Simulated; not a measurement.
Start from GaN in the wurtzite structure (space group P6_3mc, No. 186; a = 3.1831 Å, c = 5.1836 Å).

Method: r2SCAN, spin-orbit coupling left out.

Before the change:

The volume per atom comes out as 11.37 Å³ and the c/a ratio is 1.628.

Perturbation: every Ga is replaced by In; the structure is relaxed again.

Tabulated Pauling electronegativity and covalent radius: Ga 1.81, 1.22 Å; In 1.78, 1.42 Å.

Q: How does this affect the volume per atom?

A: The volume per atom increases by 4.22 Å³ (11.37 Å³ → 15.59 Å³).

Q: How does this affect the c/a ratio?

A: The c/a ratio decreases by 0.015, from 1.628 to 1.613.

Whether these cells are dynamically stable was not tested.
